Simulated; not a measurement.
Relaxed 54-atom cells of (Al,Ga)As in the zinc blende type, of low symmetry and near-random order, with the end members in the same type and cell. Here −b is the interaction parameter Ω of a regular solution. Left out are ordered and sheared cells and those that changed their type; one cell stands for each fraction.

Calculation: PBE (plane waves to 420 eV, PAW). No spin–orbit coupling; PBE gaps are too small against experiment.

```csv
cell,fraction of Ga,mixing enthalpy (meV a mixed site)
AlAs,0,0
Al25Ga2As27,0.07407,2
Al7Ga2As9,0.2222,4
Al8Ga19As27,0.7037,5
GaAs,1,0
```

Task: Does y = y0 + (y1 − y0) x − b x (1 − x), with y0 and y1 the end rows describe these rows, with x the second column and y the third?

Result: Yes, within the rounding to whole meV, with a negative b (so Ω is positive and mixing costs a little energy). The values span only 5 meV, so these three mixed cells can't test the form closely.
